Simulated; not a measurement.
Cell and atoms of amorphous silicon (Si₆₄):

```xyz
64
Lattice="11.3155 0.2653 -0.3187 0.2653 10.8007 0.3203 -0.3187 0.3203 10.6816" Properties=species:S:1:pos:R:3 pbc="T T T"
Si     4.1915     9.1317     3.3892
Si     1.2595    10.1750    10.0013
Si     3.0662     0.5811    10.0964
Si     6.0074     7.7301     4.0851
Si     5.0543    11.1165     8.7662
Si     7.5613     4.3929     5.5788
Si     8.2903     8.9603     9.0157
Si     7.5741     4.9918     7.8882
Si     8.9801     0.9157    10.0479
Si     6.9994     7.2812     7.9531
Si     4.6780     3.7877     1.3685
Si     9.0932     4.1676     1.6245
Si     0.1431     9.2641     3.1114
Si     2.1182     8.4513     4.1652
Si    11.0154     9.4636     0.4047
Si    10.2623     2.2819     4.6252
Si     5.0721     7.4109     0.2504
Si     1.4453     5.3062    10.5648
Si     3.5685     5.7646     7.4841
Si     9.1946     1.8793     1.3331
Si     2.4384     9.6279     6.2680
Si     6.9492    10.1374     1.6100
Si     6.6698     8.6501     6.1082
Si     3.9179     5.0899     5.1877
Si    10.0182     9.8206     7.5871
Si     5.2615     2.3430     3.1036
Si     0.9937     8.8482     8.0729
Si    11.0182     5.4661     0.8824
Si     7.3881     6.8575     0.7321
Si     3.6165     0.6707     3.2483
Si     7.1083    10.7189    10.0195
Si     6.8221     4.8042     1.6892
Si     0.6962     5.0079     3.3918
Si     0.5124     1.6875     9.3500
Si    11.1271     3.0896     6.7487
Si     9.7379     8.2633     3.8594
Si     7.2741     1.2116     2.5586
Si     7.5754     2.1862     6.4956
Si     9.4757     6.6702     8.3277
Si     2.6478     6.2093     3.5488
Si     7.7442     8.1908     2.5946
Si     8.2698     0.9128     4.6469
Si     8.8267     9.5205     5.6154
Si     9.7344     4.3164     8.7227
Si     1.8572     1.5549     1.8573
Si     3.7632     3.6232     8.4036
Si    10.5472     6.1378     4.6398
Si     5.3705     2.2582     7.3253
Si     3.5276     5.8855     1.3435
Si     4.3223     2.6993     5.2450
Si    11.0770     1.0962     2.5100
Si     2.7706     3.0663    10.5504
Si     4.7671     7.4673     8.5766
Si     9.7651     7.3541    -0.0385
Si     2.0448     2.1795     7.5658
Si     1.1453     2.6647     3.8537
Si     5.9921     5.3338     4.0574
Si     1.4563     6.4168     8.3501
Si     4.7075     9.5610     1.1952
Si     2.3409     1.2511     5.3828
Si    11.0260     5.5879     6.9088
Si     9.5324     1.4240     7.7798
Si     4.6640     9.3877     7.2358
Si     9.2697     4.3004     3.9968
```

The numbers are results of PBE, scalar-relativistic without spin-orbit coupling (plane waves to 420 eV, PAW), not measurements.

It comes from a melt-quench run on a machine-learned potential (CHGNet), relaxed afterwards by DFT. The hot cell started wider than the set density and was brought back towards it in steps. It is the lowest in DFT energy of 2 quenches. It is a model cell: composition and starting density were chosen by hand, and all elements were melted together. No dispersion term was used. A short ab initio anneal came between quench and relaxation. Its density started from a set value of 2.21 and ended at 2.29 g/cm³. The simulated quench (nominally 120 K/ps over its main leg) is rapid and tends to freeze in more defects than a deposited or slowly cooled glass has. A cell of this size samples the disorder only roughly. Volume and shape were free in the relaxation. On a 2×2×2 Γ-centred mesh force components of up to 0.26 eV/Å stay, since the relaxation ran on one k-point at (1/4, 1/4, 1/4).

Neighbours within Si-Si 2.74 Å count as bonded.

**Question.** Give the coordination numbers, mean bond lengths and angles.

**Answer.** 
The mean coordination of Si is 4.22 (52 with 4, 10 with 5, 2 with 6). The mean Si-Si bond comes out as 2.411 Å (spread 0.083 Å, 135 counted) and the bond angle at Si is mean 106.1°, spread 19.5°.

**Question.** Which atoms depart from the most common coordination of their element?

**Answer.** Si7 has 5 (Si31 2.34 Å, Si10 2.37 Å, Si54 2.37 Å, Si25 2.40 Å, Si39 2.67 Å); Si10 has 5 (Si23 2.32 Å, Si53 2.33 Å, Si8 2.36 Å, Si7 2.37 Å, Si39 2.58 Å); Si16 has 5 (Si64 2.34 Å, Si42 2.42 Å, Si35 2.43 Å, Si56 2.54 Å, Si51 2.56 Å); Si35 has 6 (Si55 2.38 Å, Si16 2.43 Å, Si61 2.51 Å, Si62 2.53 Å, Si34 2.64 Å, Si44 2.71 Å); Si39 has 6 (Si61 2.36 Å, Si44 2.40 Å, Si54 2.52 Å, Si8 2.57 Å, Si10 2.58 Å, Si7 2.67 Å); Si51 has 5 (Si20 2.35 Å, Si13 2.37 Å, Si45 2.42 Å, Si56 2.52 Å, Si16 2.56 Å); Si52 has 5 (Si11 2.42 Å, Si46 2.43 Å, Si3 2.54 Å, Si18 2.60 Å, Si45 2.62 Å); Si54 has 5 (Si7 2.37 Å, Si28 2.45 Å, Si15 2.49 Å, Si39 2.52 Å, Si29 2.55 Å); Si56 has 5 (Si45 2.39 Å, Si60 2.40 Å, Si33 2.43 Å, Si51 2.52 Å, Si16 2.54 Å); Si60 has 5 (Si55 2.39 Å, Si56 2.40 Å, Si50 2.46 Å, Si21 2.49 Å, Si30 2.55 Å); Si61 has 5 (Si58 2.35 Å, Si39 2.36 Å, Si47 2.38 Å, Si35 2.51 Å, Si44 2.56 Å); Si62 has 5 (Si9 2.39 Å, Si38 2.46 Å, Si25 2.47 Å, Si35 2.53 Å, Si34 2.67 Å).

**Question.** What Bader charges do the atoms carry, from a run on one k-point at (1/4, 1/4, 1/4)?

**Answer.** Means (range): Si +0.00 e (-0.14 to +0.16).
```tsv
atom	charge (e)
Si1	-0.05
Si2	-0.04
Si3	+0.07
Si4	-0.02
Si5	-0.00
Si6	-0.03
Si7	-0.01
Si8	-0.03
Si9	+0.02
Si10	-0.04
Si11	+0.03
Si12	+0.05
Si13	+0.06
Si14	+0.02
Si15	+0.00
Si16	-0.14
Si17	+0.03
Si18	+0.04
Si19	+0.03
Si20	+0.06
Si21	+0.05
Si22	-0.01
Si23	+0.00
Si24	-0.01
Si25	-0.03
Si26	+0.01
Si27	+0.05
Si28	+0.05
Si29	-0.02
Si30	-0.06
Si31	-0.07
Si32	+0.01
Si33	+0.00
Si34	+0.02
Si35	-0.06
Si36	+0.03
Si37	+0.02
Si38	+0.03
Si39	-0.08
Si40	+0.05
Si41	-0.03
Si42	-0.03
Si43	+0.06
Si44	+0.01
Si45	+0.00
Si46	-0.00
Si47	-0.03
Si48	+0.04
Si49	-0.02
Si50	-0.00
Si51	-0.11
Si52	+0.16
Si53	+0.01
Si54	+0.09
Si55	-0.08
Si56	-0.07
Si57	+0.04
Si58	+0.05
Si59	-0.03
Si60	-0.05
Si61	+0.00
Si62	-0.04
Si63	+0.00
Si64	-0.02
```
